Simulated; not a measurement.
Start of a relaxation of (Al,Mg,Zr)N alloy cell Al6MgZrN8 (wurtzite start), prepared with a machine-learned potential:

```xyz
16
Lattice="-3.2257 0.0107 -5.1398 3.2284 -0.0126 -5.1415 3.2472 -5.5789 -0.0019" Properties=species:S:1:pos:R:3 pbc="T T T"
Al     0.0001    -1.8302    -7.7290
Mg     0.0160    -1.8562    -2.5624
Zr     1.6574    -4.6700    -7.7777
Al     1.6067    -4.6531    -2.5671
Al    -1.6294    -0.9414    -5.0591
Al     1.6342    -0.9684    -5.1972
Al     0.0266    -3.6973    -5.1741
Al     3.2260    -3.6839    -5.1036
N     -0.0115    -1.8474    -5.7766
N      3.2534    -1.8757    -5.6463
N      1.6480    -4.6569    -5.6489
N      4.8425    -4.6393    -5.7213
N      1.7084    -1.0096    -3.3102
N      1.5382    -0.8813    -8.3014
N      3.1253    -3.6664    -3.1879
N      3.3587    -3.7706    -8.4377
```

Level of theory: PBE (plane waves to 420 eV, PAW). No spin–orbit coupling. Its k-point mesh 5×5×4, Fermi–Dirac width 0.01 eV.

Held fixed: nothing of the cell; free forces relaxed under 0.03 eV/Å.

### Question
What does it relax into, and how much energy is released?

### Answer
The energy falls by 0.047 eV, and the end has space group P1.

```xyz
16
Lattice="-3.2334 0.0172 -5.1199 3.2312 -0.0134 -5.1185 3.2588 -5.5845 0.0028" Properties=species:S:1:pos:R:3 pbc="T T T"
Al     0.0024    -1.8244    -7.6998
Mg     0.0143    -1.8545    -2.5597
Zr     1.6434    -4.6611    -7.7370
Al     1.6137    -4.6628    -2.5613
Al    -1.6288    -0.9468    -5.0465
Al     1.6449    -0.9683    -5.1694
Al     0.0246    -3.6914    -5.1414
Al     3.2402    -3.6814    -5.1085
N     -0.0050    -1.8481    -5.7352
N      3.2562    -1.8720    -5.6203
N      1.6509    -4.6557    -5.6471
N      4.8539    -4.6485    -5.6931
N      1.7048    -0.9904    -3.2647
N      1.5476    -0.8856    -8.2651
N      3.1443    -3.6755    -3.1765
N      3.3433    -3.7776    -8.3736
```
